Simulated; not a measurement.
An OH-capped Ge nanowire along [110], 8 atoms a period besides the caps, off equilibrium:

```yaml
crystal:
  lattice:
    - [20.00000, 0.00000, 0.00000]
    - [0.00000, 22.50000, 0.00000]
    - [0.00000, 0.00000, 4.07294]
  atoms:
    - { symbol: Ge, position: [0.39818, 0.46800, 0.00000] }
    - { symbol: Ge, position: [0.39818, 0.53200, 0.50000] }
    - { symbol: Ge, position: [0.50000, 0.34000, 0.50000] }
    - { symbol: Ge, position: [0.50000, 0.40400, 0.00000] }
    - { symbol: Ge, position: [0.50000, 0.59600, 0.50000] }
    - { symbol: Ge, position: [0.50000, 0.66000, 0.00000] }
    - { symbol: Ge, position: [0.60182, 0.46800, 0.00000] }
    - { symbol: Ge, position: [0.60182, 0.53200, 0.50000] }
    - { symbol: O, position: [0.32289, 0.42068, 0.00000] }
    - { symbol: H, position: [0.27965, 0.43678, 0.06101] }
    - { symbol: O, position: [0.32289, 0.57932, 0.50000] }
    - { symbol: H, position: [0.32555, 0.62093, 0.56101] }
    - { symbol: O, position: [0.42471, 0.29268, 0.50000] }
    - { symbol: H, position: [0.38147, 0.30878, 0.56101] }
    - { symbol: O, position: [0.57529, 0.29268, 0.50000] }
    - { symbol: H, position: [0.57262, 0.25107, 0.56101] }
    - { symbol: O, position: [0.42471, 0.70732, 0.00000] }
    - { symbol: H, position: [0.42738, 0.74893, 0.06101] }
    - { symbol: O, position: [0.57529, 0.70732, 0.00000] }
    - { symbol: H, position: [0.61853, 0.69122, 0.06101] }
    - { symbol: O, position: [0.67711, 0.42068, 0.00000] }
    - { symbol: H, position: [0.67445, 0.37907, 0.06101] }
    - { symbol: O, position: [0.67711, 0.57932, 0.50000] }
    - { symbol: H, position: [0.72035, 0.56322, 0.56101] }
```

Level of theory: PBE (plane waves to 420 eV, PAW). Mesh 1×1×8. No spin polarisation. Isolated but for its images some 11 Å away. An idealised model, cut from the bulk lattice. Values not marked SOC lack spin–orbit coupling. Fermi–Dirac width 0.02 eV.

What forces act on the atoms (eV/Å, in the order given)?


| atom | Fx | Fy | Fz |
|---|---|---|---|
| Ge1 | -0.734 | 0.098 | 0.133 |
| Ge2 | -0.259 | 0.569 | 0.090 |
| Ge3 | -0.551 | -0.605 | 0.195 |
| Ge4 | 0.061 | -0.240 | 0.030 |
| Ge5 | -0.061 | 0.240 | 0.030 |
| Ge6 | 0.551 | 0.605 | 0.195 |
| Ge7 | 0.259 | -0.569 | 0.090 |
| Ge8 | 0.734 | -0.098 | 0.133 |
| O9 | 0.524 | -0.425 | -0.173 |
| H10 | 0.252 | 0.410 | 0.065 |
| O11 | 0.041 | -0.656 | -0.207 |
| H12 | 0.445 | -0.033 | 0.096 |
| O13 | 0.984 | -0.240 | -0.189 |
| H14 | 0.192 | 0.416 | 0.107 |
| O15 | -0.412 | 0.635 | -0.246 |
| H16 | -0.443 | 0.043 | 0.100 |
| O17 | 0.412 | -0.635 | -0.246 |
| H18 | 0.443 | -0.043 | 0.100 |
| O19 | -0.984 | 0.240 | -0.189 |
| H20 | -0.192 | -0.416 | 0.107 |
| O21 | -0.041 | 0.656 | -0.207 |
| H22 | -0.445 | 0.033 | 0.096 |
| O23 | -0.524 | 0.425 | -0.173 |
| H24 | -0.252 | -0.410 | 0.065 |
